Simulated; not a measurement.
Starting structure for the (0001) surface of wurtzite AlN (2x2 with 3 H on 4 top atoms; a constructed slab, bottom: 3 H on 4 bottom sites).

```xyz
46
Lattice="6.2605 0.0000 0.0000 -3.1303 5.4218 0.0000 0.0000 0.0000 32.5000" Properties=species:S:1:pos:R:3 pbc="T T T"
N      1.5651     0.9036    10.6846
N      4.6954     0.9036    10.6846
N      0.0000     3.6145    10.6846
N      3.1303     3.6145    10.6846
Al     0.0000     1.8073    11.2791
Al     3.1303     1.8073    11.2791
Al    -1.5651     4.5181    11.2791
Al     1.5651     4.5181    11.2791
N      0.0000     1.8073    13.1937
N      3.1303     1.8073    13.1937
N     -1.5651     4.5181    13.1937
N      1.5651     4.5181    13.1937
Al     1.5651     0.9036    13.7882
Al     4.6954     0.9036    13.7882
Al     0.0000     3.6145    13.7882
Al     3.1303     3.6145    13.7882
N      1.5651     0.9036    15.7028
N      4.6954     0.9036    15.7028
N      0.0000     3.6145    15.7028
N      3.1303     3.6145    15.7028
Al     0.0000     1.8073    16.2972
Al     3.1303     1.8073    16.2972
Al    -1.5651     4.5181    16.2972
Al     1.5651     4.5181    16.2972
N      0.0000     1.8073    18.2118
N      3.1303     1.8073    18.2118
N     -1.5651     4.5181    18.2118
N      1.5651     4.5181    18.2118
Al     1.5651     0.9036    18.8063
Al     4.6954     0.9036    18.8063
Al     0.0000     3.6145    18.8063
Al     3.1303     3.6145    18.8063
N      1.5651     0.9036    20.7209
N      4.6954     0.9036    20.7209
N      0.0000     3.6145    20.7209
N      3.1303     3.6145    20.7209
Al     0.0000     1.8073    21.3154
Al     3.1303     1.8073    21.3154
Al    -1.5651     4.5181    21.3154
Al     1.5651     4.5181    21.3154
H      1.5651     0.9036     9.6046
H      4.6954     0.9036     9.6046
H      0.0000     3.6145     9.6046
H      0.0000     1.8073    22.8954
H      3.1303     1.8073    22.8954
H     -1.5651     4.5181    22.8954
```

All values below come from PBE (plane waves to 420 eV, PAW).

Set-up: 46 atoms, H6Al20N20, 13.3 Å thick at the start with caps and adatoms (thin: gaps and levels are the slab's own); mesh 4x4x1; 0.025 eV smearing; dipole correction on; 8 atoms held, the rest relaxed; held to the start's symmetry, so lower structures may exist; no spin, no spin-orbit, no U. Held atoms (counted from 1): 9, 10, 11, 12, 13, 14, 15, 16.

Which atoms move most when this structure relaxes, how far, and what energy is gained?

the energy falls by 1.05 eV. Moves over a fifth of the largest (Å, atoms counted from 1):

```
atom     Δx     Δy     Δz
----  -----  -----  -----
Al40   0.00   0.00  -0.32
Al37   0.02  -0.01   0.12
Al38  -0.02  -0.01   0.12
Al39   0.00   0.02   0.12
H44    0.00   0.00   0.13
H45    0.00   0.00   0.13
H46    0.00   0.00   0.13
Al6    0.00   0.08   0.00
Al7   -0.07  -0.04   0.00
Al8    0.07  -0.04   0.00
H41   -0.01   0.00   0.08
H42    0.01   0.00   0.08
H43    0.00  -0.01   0.08
```

Path of the relaxation:

```csv
step,E − E_final (eV)
1,1.051
2,0.203
3,0.012
4,0.001
5,0.000
```
